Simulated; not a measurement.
We consider 1T (CdI2-type) MgCl₂, described by G0W0@PBEsol (plane waves, hard PAW, contour deformation).

The cell has the measured lattice parameters. Conventional cell: a = 3.6410 Å, b = 3.6410 Å, c = 5.9270 Å, α = 90.00°, β = 90.00°, γ = 120.00°.

One run with a 6×6×4 mesh, response cutoff 100 eV and 284 empty bands, not extrapolated in mesh or basis; no spin–orbit coupling.

Highest filled and lowest empty level by k point (fractions of the reciprocal vectors of the cell (3.641 0.000 0.000) (-1.821 3.153 0.000) (0.000 0.000 5.927) Å; eV from the valence maximum of each method):

```csv
k,PBEsol filled,PBEsol empty,QP filled,QP empty
0 0 0,0.00,5.37,0.00,7.93
0 0 0.25,-0.30,5.87,___,___
0 0.167 -0.25,-0.31,6.66,-0.35,9.36
0 0.333 -0.25,-0.45,7.07,-0.51,9.91
0 -0.5 0.25,-0.65,6.55,___,___
0.167 0.167 0,-0.24,7.47,-0.28,10.35
0.167 0.333 0,-0.62,7.31,-0.70,10.22
0.167 0.333 -0.25,-0.52,7.34,-0.58,10.22
```

Estimate the withheld levels to about 0.1 eV.


- 0 0 0.25, QP filled: -0.29
- 0 0 0.25, QP empty: 8.49
- 0 -0.5 0.25, QP filled: -0.71
- 0 -0.5 0.25, QP empty: 9.34

Note: cell and atoms aren't relaxed at this level.

The program is an electronic-structure code.
